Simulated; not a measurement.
Effect of biaxial strain +3.00 %, plane normal [001], relaxed out of plane on ZnSe

Base system: ZnSe in the zinc blende structure (space group F-43m, No. 216; a = 5.633 Å). Axes: x, y, z lie along the cube axes.

Now apply this change: biaxial strain +3.00 %, plane normal [001], relaxed out of plane (Cartesian); in-plane vectors clamped, the third vector and the atoms free.

Method: PBEsol, PAW, cutoff 420 eV, no SOC. k-mesh 10×10×10 (Γ-centred); smearing 0.05 eV (Fermi–Dirac).

```csv
quantity,base,changed,shift
space group,F-43m (No. 216),I-4m2 (No. 119),–
energy relative to the base (free energy F),0 meV/atom,+9.2 meV/atom,+9.2 meV/atom
band gap,1.24 eV,1.00 eV,-0.24 eV
gap character,direct at Γ,direct at Γ,–
electron mass,0.091 mₑ (at Γ),"0.081 mₑ out of plane, 0.088 mₑ in plane (at Γ)",–
hole mass,–,"0.086 mₑ out of plane, 0.58 mₑ in plane (at Γ)",–
"valence-band top at Γ (three highest levels, from the VBM)","0.00, 0.00, 0.00 eV","0.00, -0.22, -0.22 eV",–
"valley order (the lowest conduction-band minima on the path, energy above the VBM, named in the base's zone)",Γ 1.24 eV; L along ⟨111⟩ 2.48 eV,Γ 1.00 eV; L along [1-1-1] 2.25 eV,–
out-of-plane strain,–,-3.67 %,–
ratio −ε⊥/ε∥,–,1.22,–
```

Final structure (turned so that z lies along the plane normal):

```xyz
2
Lattice="4.1029 0.0000 0.0000 0.0000 4.1029 0.0000 2.0514 -2.0514 2.7134" Properties=species:S:1:pos:R:3 pbc="T T T"
Zn     0.0000     0.0000     0.0000
Se     4.1029     2.0514     1.3567
```

Masses are band curvatures over ±0.01 Å⁻¹ around the edge. No phonon test of stability was made. k-point labels follow each cell's own Brillouin zone.
